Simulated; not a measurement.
Consider the energy of the free Fe(110) sheet (cell A) over Fe (bcc, Im-3m). Reaction: 2 Fe (bcc) → cell A. A negative value means that the right-hand side lies lower. The value is per atom of the right-hand side.

Cell A: a sheet of composition Fe2 laid out as a (110) plane of Fe (bcc, Im-3m), 2 atoms, oblique cell of 2.83 × 2.45 Å (5.7 Å²), symmetry Cmme, 2.0 Å thick under 16 Å of vacuum, in-plane vectors held at the crystal's; planes from bottom to top: Fe × 2; all atoms within 0.5 Å of the crystal's sites, so no reconstruction; a model cell; spin state with PBE: parallel moments, net moment 5.3 μB a cell, k-point mesh 20×22×1.
```xyz
2
Lattice="2.8318 0.0000 0.0000 1.4159 2.0024 0.0000 0.0000 0.0000 18.0024" Properties=species:S:1:pos:R:3 pbc="T T T"
Fe     1.4159     0.0000     8.0199
Fe     0.0000     0.0000     9.9825
```

Reference: Fe (bcc, Im-3m), 1 atom in the cell; spin state with PBE: net moment 2.2 μB a cell, k-point mesh 30×30×30 on the run's own vectors. Conventional cell: a = b = c = 2.832 Å, α = β = γ = 90.00°.

All numbers come from an electronic-structure code, plane waves with PAW, the program's default PAW set, cutoff 420 eV, 500 eV for r2SCAN. The structures are at rest with PBE, within the held lattices; other levels are single points on them. Neutral cells; Fermi-Dirac smearing of at most 0.10 eV in the solids, energies taken to zero width. The lattices are those relaxed with PBE or held as stated, so at other levels the solids can be strained, which adds to the spread. A dispersion term (D3(BJ), or D4 for r2SCAN) was computed beside these levels and is taken off wherever the name lacks it. Static lattices, no vibrational contributions. No search over spin orders was made beyond those shown. The state moves with the level: Fe (bcc) has a net moment of 2.6 μB with r2SCAN and 2.2 μB with PBE. Cell A has symmetry Cmme and got no random move, so less symmetric positions, which may lie lower, weren't tried.

Question: Give the value at the level r2SCAN.

Answer: 899 meV/atom, for 2 Fe (bcc) → cell A.

Question: How does the value move with the functional?

Answer: 
```tsv
Functional	value (meV/atom)	less r2SCAN
PBE	875	-24
```

The levels span 24 meV/atom, from PBE (875) to r2SCAN (899).
